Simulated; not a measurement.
rock salt LiCl, (110) cell, on its own PBE lattice.

```xyz
4
Lattice="3.6416 0.0000 0.0000 0.0000 5.1500 0.0000 0.0000 0.0000 3.6416" Properties=species:S:1:pos:R:3 pbc="T T T"
Li     0.0000     0.0000     0.0000
Cl     0.0000     2.5750     0.0000
Li     1.8208     2.5750     1.8208
Cl     1.8208     0.0000     1.8208
```

Values marked by level come from PBE (plane waves to 420 eV, PAW); HSE06 (plane waves to 420 eV, PAW). Geometries and values that name no level are of the first. No spin–orbit coupling; PBE gaps are too small against experiment. Its k-point mesh 9×6×9, Fermi–Dirac width 0.01 eV. HSE06 ran on meshes of its own (6×4×6); its edges and gaps are taken over the mesh and over extra points off it, mostly where PBE has its edges.

All levels ran on one geometry.

| level | mesh | gap (eV) | valence edge over the mean potential (eV) | conduction edge (eV) |
|---|---|---|---|---|
| PBE | 9×6×9 | 6.26 | -0.42 | 5.83 |
| HSE06 | 6×4×6 | ? | ? | ? |

Question: Complete the blanks.

Answer: 
- HSE06, gap (eV): 7.65
- HSE06, valence edge over the mean potential (eV): -1.39
- HSE06, conduction edge (eV): 6.26
